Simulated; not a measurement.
Take CuI in the zinc blende structure (space group F-43m, No. 216; a = 5.9393 Å) as the base. Axes: x, y, z lie along the cube axes.

The values are results of PBEsol (plane waves to 420 eV, PAW, spin-orbit coupling left out), not measurements.

One change was made to it. Results:

```csv
quantity,base,after
"hole mass (degenerate bands, along [100])","0.20, 0.64, 0.64 mₑ","0.20, 0.67, 0.67 mₑ"
band gap,1.17 eV,1.09 eV
energy relative to the base (free energy F),0 meV/atom,+3.1 meV/atom
```

Which change produced these results?
A) shear ε_xz = −1.42 %
B) uniaxial strain ε_zz = −0.96 %
C) isotropic strain +0.95 %

C, isotropic strain +0.95 %. For comparison, the band gap in the other runs: shear ε_xz = −1.42 % gives 1.14 eV; uniaxial strain ε_zz = −0.96 % gives 1.19 eV.

With I present, leaving out spin-orbit coupling can shift gaps and masses markedly. Masses are band curvatures over ±0.01 Å⁻¹ around the edge. Relaxations keep the symmetry of their start, so a distortion to a lower symmetry or another phase is not found. Cells without starting moments had no spin polarisation.

The program is an electronic-structure code.
